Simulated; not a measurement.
## Effect of tensor shear ε_xz = +2.00 % on SiC

Base system: SiC in the wurtzite structure (space group P6_3mc, No. 186; a = 3.092 Å, c = 5.074 Å). Axes: x lies along a and z along c of the hexagonal cell.

It is then changed as follows: a pure shear with ε_xz = ε_zx = 0.0200; the atoms relax in the strained cell.

Calculations: PBE/PAW, scalar-relativistic without spin-orbit coupling. Settings: 12×12×7 k-points, 0.05 eV Fermi–Dirac smearing.

```json
[
 {"quantity": "volume per atom", "base": "10.50 Å³", "changed": "10.50 Å³", "shift": "0.00 Å³"},
 {"quantity": "space group", "base": "P6_3mc (No. 186)", "changed": "Cc (No. 9)", "shift": "–"},
 {"quantity": "shortest interatomic distance", "base": "1.893 Å", "changed": "1.883 Å", "shift": "-0.010 Å"},
 {"quantity": "energy relative to the base (free energy F)", "base": "0 meV/atom", "changed": "+7.9 meV/atom", "shift": "+7.9 meV/atom"},
 {"quantity": "band gap", "base": "2.31 eV", "changed": "2.20 eV", "shift": "-0.103 eV"},
 {"quantity": "gap character", "base": "–", "changed": "indirect, Γ → k = (1/3, 1/3, 0) in the run's primitive reciprocal basis", "shift": "–"},
 {"quantity": "smallest direct gap", "base": "3.94 eV", "changed": "3.95 eV", "shift": "+0.002 eV"},
 {"quantity": "electron mass", "base": "0.27 mₑ along c, 0.44 mₑ across (at K)", "changed": "0.26 mₑ along z, 0.44 mₑ across (off the special points)", "shift": "–"},
 {"quantity": "valence-band top at Γ (three highest levels, from the VBM)", "base": "0.00, 0.00, -0.11 eV", "changed": "0.00, -0.11, -0.33 eV", "shift": "–"},
 {"quantity": "stress (xx, yy, zz, yz, xz, xy; compression positive)", "base": "–", "changed": "(-0.17, 0.13, 0.16, 0.00, -6.02, 0.00) GPa", "shift": "–"}
]
```

Final structure:

```yaml
crystal:
  lattice:
    - [3.09195, 0.00000, 0.06184]
    - [-1.54598, 2.67771, -0.03092]
    - [0.10149, 0.00000, 5.07427]
  atoms:
    - { symbol: Si, position: [0.33137, 0.66647, 0.99963] }
    - { symbol: Si, position: [0.66490, 0.33353, 0.49963] }
    - { symbol: C, position: [0.33550, 0.66726, 0.37537] }
    - { symbol: C, position: [0.66823, 0.33274, 0.87537] }
```

Masses are band curvatures over ±0.01 Å⁻¹ around the edge. Stability against distortions was not tested. Labels are those of the standard path for the cell's own space group.
